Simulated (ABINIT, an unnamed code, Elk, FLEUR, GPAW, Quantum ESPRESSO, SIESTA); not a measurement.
Code comparison for Ni (Fm-3m, 1 atom in the cell)

Self-consistent single point, at a second geometry (lattice scaled by 0.98). First geometry:

```
Ni
1.0
    0.00000     1.73712     1.73712
    1.73712     0.00000     1.73712
    1.73712     1.73712     0.00000
Ni
1
Direct
  0.00000   0.00000   0.00000
```
Moments meant for the start (each program seeds them in its own way; μB, in the order of the atoms Ni): 1.0.

Shared settings, as the unnamed code writes them: kpoints.mp_grid.grid = 11 11 11; scf.occupations.method = fermi_dirac; scf.occupations.width = 0.1 eV. Potentials and cutoffs stand in the table.

```csv
code,model,ΔF from the first geometry (meV/atom),pressure (GPa),size of the net moment (μB/atom),cutoff
Elk,"PBE, all-electron FP-LAPW, Elk's shipped species files, default APW+lo basis",61.0,–,0.57,default
ABINIT,"PBE, PAW (JTH v2.0 PBE PAW)",66.5,11.08,0.57,816 eV
Quantum ESPRESSO,"PBE, SSSP 1.1.2 precision (PBE) pseudopotentials",62.5,25.02,0.58,65 Ry
FLEUR,"PBE, all-electron FLAPW (FLEUR), scalar-relativistic valence",58.7,–,0.57,Kmax 3.6 1/bohr
SIESTA,"GGA PBE, numerical atomic orbitals TZP, PseudoDojo PBE standard norm-conserving potentials (rewritten from UPF to PSML)",43.1,19.22,0.58,grid 300 Ry
unnamed code,"PBE, default PAW files",62.5,24.97,0.57,420 eV
GPAW,"PBE, GPAW PAW datasets PBE (gpaw-data 1.0.1)",74.5,28.81,0.57,850 eV
```

For ABINIT (by 14.8 GPa) the energy change implies a higher mean pressure, against the two pressures, than for the other programs. Its printed pressure thus doesn't fit its own energies and shouldn't be trusted here; the cause was not tested.

A dash marks a value that a program does not give, or that is left out as unsure.

On the unnamed code's run: with one magnetic atom in the cell only a parallel order is possible.

The spread over the programs that give each value: ΔF from the first geometry within 31.4 meV/atom; pressure within 17.73 GPa; size of the net moment within 0.01 μB/atom.

SIESTA uses small atom-centred bases, whose incompleteness enters pressures, forces and empty levels differently from a plane-wave cutoff. Elk and FLEUR treat all electrons, but the usual bases taken here (sphere radii, linearisation, local orbitals, empty states) were not tested for convergence, so the values are no reference for the others. The unnamed code's pressure is given at a fixed set of plane waves, as the other plane-wave codes print theirs; with its correction for the finite basis it is 25.05 GPa. In the pressure, ABINIT (by 13.91), SIESTA (by 5.77) and GPAW (by 3.82) lie more than 1 GPa from the median of the plane-wave programs.

The starting cell has typed, rounded lattice constants, without a prior relaxation at this level. Its lattice was rescaled by a random factor within 2.5 % of one. For this run, on top of that: lattice scaled by 0.98.

Keys are those of the unnamed code.
